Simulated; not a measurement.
## Response to strain in Rh

Consider Rh in the fcc (Cu type) structure (space group Fm-3m, No. 225; a = 3.832 Å; relaxed with 0.1 eV smearing). Axes: x, y, z lie along the cube axes.

Strains are applied to the cell and any free atomic positions relax; under biaxial strain the out-of-plane vector relaxes too.

Level of theory: PBE, PAW, cutoff 420 eV, spin-orbit coupling left out.

Candidates:
(a) biaxial strain +2.53 %, plane normal [001], relaxed out of plane
(b) isotropic strain −1.48 %
(c) biaxial strain +0.57 %, plane normal [001], relaxed out of plane

Notes on the quantities. energy relative to the base: free energy F.

Task: Order them by energy relative to the base, highest first.

Result: (b) isotropic strain −1.48 % (+23 meV/atom), (a) biaxial strain +2.53 %, plane normal [001], relaxed out of plane (+22 meV/atom), (c) biaxial strain +0.57 %, plane normal [001], relaxed out of plane (+1.2 meV/atom)

Whether these cells are dynamically stable was not tested. The final runs are not spin-polarised. Rh lies near a magnetic instability that expansion can trigger; it was not tested.
